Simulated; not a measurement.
**A computed series for BN: element substitutions**

Start from BN in the h-BN type structure (space group P6_3/mmc, No. 194).

```xyz
4
Lattice="2.5005 0.0000 0.0000 -1.2502 2.1655 0.0000 0.0000 0.0000 6.4117" Properties=species:S:1:pos:R:3 pbc="T T T"
B      0.0000     1.4436     1.6029
B      1.2502     0.7218     4.8088
N      0.0000     1.4436     4.8088
N      1.2502     0.7218     1.6029
```

Each row replaces one element on all its sites; cell and atoms are relaxed.

Level of theory: PBEsol-D3(BJ), PAW, 420 eV (spin-orbit coupling left out).

| change | shortest interatomic distance | band gap | c/a ratio |
|---|---|---|---|
| base | 1.444 Å | 4.08 eV | 2.564 |
| B → P | 1.827 Å | zero | 1.999 |
| B → Al | 1.896 Å | 3.47 eV | 1.250 |
| B → Ru | ___ | ___ | ___ |
| N → Bi | 2.401 Å | zero | 1.272 |

**Question.** Complete the table.

**Answer.** 
- B → Ru, shortest interatomic distance: 1.858 Å
- B → Ru, band gap: zero
- B → Ru, c/a ratio: 1.865

With Bi present, leaving out spin-orbit coupling can shift gaps and masses markedly. Swap products start from the parent's structure and symmetry; they can be hypothetical, and stability was not tested. Run without spin polarisation: RuN. The program warned that a D3 coordination switch lies within reach, so dispersion energies are less smooth here.
